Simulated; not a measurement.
The reference is HfS$_{3}$ (space group P2_1/m, No. 11; a cell from a computed database, its experimental status unchecked; layered, stacked along the Cartesian z axis).

```
CELL_PARAMETERS angstrom
      5.05358     0.00000     0.00000
      0.00000     3.57993     0.00000
     -1.10334     0.00000     8.83217
ATOMIC_POSITIONS crystal
  Hf 0.28394 0.75000 0.65643
  Hf 0.71606 0.25000 0.34357
  S  0.88137 0.75000 0.16599
  S  0.11863 0.25000 0.83401
  S  0.23785 0.25000 0.44543
  S  0.76215 0.75000 0.55457
  S  0.53246 0.25000 0.82987
  S  0.46754 0.75000 0.17013
```

Cartesian axes are those of the cell as printed.

All numbers come from DFT with PBE-D3(BJ), PAW potentials and a 420 eV plane-wave cutoff, no SOC.

Perturbation: uniaxial strain ε_xx = −0.69 %, all other strain components held at zero, atoms relaxed at fixed cell.

**Question.** Predict the stress tensor and what it implies for the stiffness.

**Answer.** Stress of the strained cell less that of the base (GPa, compression positive):
```
   0.84    0.00   -0.01
   0.00    0.15    0.00
  -0.01    0.00    0.06
```

Then −Δσ_ii/ε with ε = -0.0069 gives relaxed-ion elastic constants: C11 ≈ 122 GPa.

Stability against distortions was not tested.
